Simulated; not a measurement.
Impurities on the Si(k) site of 4H silicon carbide. The bounds on chemical potentials count only the phases computed here; "not settled" covers levels too close to a band edge for the accuracy of these runs and carriers that are partly localised. Moments marked "quenched" or "fractional" are artefacts of a carrier spread over the host's bands in a small cell: isolated neutral Sb and Al on this site each have one unpaired electron.

The numbers are results of PBE, PAW (plane waves to 420 eV), not measurements. Set-up: 96-site cell; 2×2×2 shifted k-points; host gap 2.23 eV; charged states image-corrected; no spin–orbit coupling; no Hubbard U; energies good to tenths of an eV; flagged in the runs: for some of the defects a doubtful potential alignment, a host whose relaxation on this sampling wasn't shown to rest, a strain field that reaches the edge of the cell.

| impurity | neighbours in the neutral state (Å) | moment (μB) | E_f of the neutral state (eV; limit and bounding phases) | levels above the VBM (eV) |
|---|---|---|---|---|
| Ta | C 2.02, C 2.06, C 2.06, C 2.12 | 1.0 | – | not settled |
| Cr | C 1.95, C 1.95, C 1.95, C 1.97 | 2.0 | 2.24 (C-rich, Cr23C6 (Fm-3m)) | not settled: (+1/0) near 0.16 and (0/−1) near 2.10, both close to a band edge |
| Mn | C 1.95, C 1.96, C 1.96, C 1.96 | 3.0 | 2.86 (C-rich, Mn23C6 (Fm-3m)) | (+1/0) 1.04; (0/−1) 1.46; (−1/−2) 1.95 |
| Sb | C 2.07, C 2.07, C 2.07, C 2.08 | quenched | – | not settled |
| Ni | C 1.95, C 1.96, C 1.96, C 1.96 | 2.0 | 4.60 (C-rich, SiNi2 (Pnma)) | (+1/0) 0.34; (0/−1) 0.84; (−1/−2) 2.04 |
| Al | C 1.98, C 1.99, C 1.99, C 1.99 | fractional | – | shallow acceptor |
| Sc | C 2.11, C 2.13, C 2.13, C 2.15 | 1.0 | 3.22 (C-rich, Sc5Si3 (P6_3/mcm)) | (0/−1) 0.27 |

Deep levels: Mn, Ni, Sc. Shallow donors: none. Shallow acceptors: Al. No level in the gap: none. Not decided here: Ta, Cr, Sb.
